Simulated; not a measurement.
Results of rVV10 (plane waves, PAW) for NiAs-type CoSb.

Numerical settings: plane-wave cutoff 520 eV, 18×18×12 k mesh (along the axes of the cell as run), Fermi–Dirac smearing 0.05 eV, no spin polarisation, scalar-relativistic PAW data made under PBE.

Equation-of-state points:

```json
[
 {"V (Å³/atom)": "16.717", "E − E_lowest (meV/atom)": "11.63", "P (GPa)": "5.56"},
 {"V (Å³/atom)": "17.065", "E − E_lowest (meV/atom)": "2.80", "P (GPa)": "2.62"},
 {"V (Å³/atom)": "17.413", "E − E_lowest (meV/atom)": "0.00", "P (GPa)": "0.01"},
 {"V (Å³/atom)": "17.762", "E − E_lowest (meV/atom)": "2.56", "P (GPa)": "-2.32"},
 {"V (Å³/atom)": "18.110", "E − E_lowest (meV/atom)": "9.88", "P (GPa)": "-4.38"}
]
```

Question: Estimate the bulk modulus and its pressure derivative from these points.

Answer: V0 = 17.414 Å³/atom, B0 = 123 GPa, B′ = 4.9 (fit to the energies at full precision).

Shape and atoms are relaxed at each volume.

Note: the bulk modulus comes from volumes at which shape and atoms were relaxed.

Spin–orbit coupling is not included.

Static lattice: no zero-point or thermal effects.

Cost on a shared machine: about 8 core-minutes (a rough figure).
